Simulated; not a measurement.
A geometry from early in the relaxation of CF2 on the 1x1 (0001) surface of hcp Ru, one in a 2x2 cell, started at the site 'hollow Ru-Ru-Ru'.

```
CELL_PARAMETERS angstrom
      5.44280     0.00000     0.00000
     -2.72140     4.71360     0.00000
      0.00000     0.00000    25.50000
ATOMIC_POSITIONS crystal
  Ru 0.33333 0.16667 0.37633
  Ru 0.33333 0.66667 0.37633
  Ru 0.83333 0.16667 0.37633
  Ru 0.83333 0.66667 0.37633
  Ru 0.16667 0.33333 0.45766
  Ru 0.16667 0.83333 0.45766
  Ru 0.66667 0.33333 0.45766
  Ru 0.66667 0.83333 0.45766
  Ru 0.33141 0.16670 0.54212
  Ru 0.33131 0.66262 0.54079
  Ru 0.83529 0.16670 0.54212
  Ru 0.83382 0.66764 0.54227
  Ru 0.15718 0.31436 0.62787
  Ru 0.15638 0.82371 0.62422
  Ru 0.66464 0.32928 0.62219
  Ru 0.66733 0.82371 0.62422
  C  0.02750 0.05499 0.68884
  F  0.20491 0.01844 0.72276
  F  0.81353 0.01844 0.72276
```

Slab: 19 atoms, 6.3 Å thick at the start under the adsorbate (thin: gaps and levels are the slab's own); k 6x6x1, smearing 0.1 eV, dipole-corrected; one frame; symmetry of the start imposed; no spin, no spin-orbit, no U, no dispersion correction.

**Question.** Which of the free atoms feel forces over three tenths of the largest in PBE, and what are they? Held atoms (counted from 1): 1, 2, 3, 4, 5, 6, 7, 8.

**Answer.** 

```json
[
 {"atom": "C17", "Fx (eV/Å)": "0.00", "Fy": "0.04", "Fz": "0.88"},
 {"atom": "Ru13", "Fx (eV/Å)": "0.00", "Fy": "0.50", "Fz": "-0.55"},
 {"atom": "Ru14", "Fx (eV/Å)": "0.07", "Fy": "-0.26", "Fz": "-0.13"},
 {"atom": "Ru16", "Fx (eV/Å)": "-0.07", "Fy": "-0.26", "Fz": "-0.13"}
]
```
